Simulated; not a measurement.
**BeSe, response to strain**

The parent structure is BeSe in the zinc blende structure (space group F-43m, No. 216; a = 5.178 Å). Axes: x, y, z lie along the cube axes.

Strains are applied to the cell and any free atomic positions relax; under biaxial strain the out-of-plane vector relaxes too.

Computed with PBE/PAW, no SOC.

```tsv
biaxial strain, plane normal [001], relaxed out of plane (%)	out-of-plane strain (%)
-2.97	2.23
-1.6	1.21
-1.21	0.92
-0.62	?
0	0.00
```

Question: Fit ε⊥ = −νε + γε² (strains in %) to the rows shown and predict the withheld row.

Answer: Least squares on the printed values gives ν = 0.76 (the biaxial Poisson response) and γ = -0.005 (largest residual 0.00 %); this predicts 0.47 %, and the run gives 0.47 %, in agreement.

Whether these cells are dynamically stable was not tested.
